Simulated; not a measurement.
Start from SrVO3 (space group R-3m, No. 166; a = 5.4540 Å, c = 6.5892 Å (hexagonal axes); ferromagnetic; a hypothetical phase, not in the database extracts checked).

Method: PBEsol+U (U_eff on d states: V 3.25 eV) (PAW, no spin-orbit coupling).

For the base:

- Space group: R-3m (No. 166)
- Volume per atom: 11.32 Å³

The change: spin polarisation is switched off and the cell is relaxed again.

Question: How does this affect the energy relative to the base, space group and volume per atom?

Answer: The energy increases by 0.05 eV/atom; the space group (of the atoms, moments ignored) changes from R-3m (No. 166) to Pm-3m (No. 221); the volume per atom falls by 0.21 Å³ to 11.11 Å³.

The magnetic state is the one reached from the starting moments; the real material's order can differ, and small cells can't hold many antiferromagnetic ones. No phonon test of stability was made. The base started in Pm-3m and relaxed to R-3m at this level. Spin-polarised in the final run: base; the other runs are not. The U values are a database's picks, fitted on other projectors than the ortho-atomic ones used here.
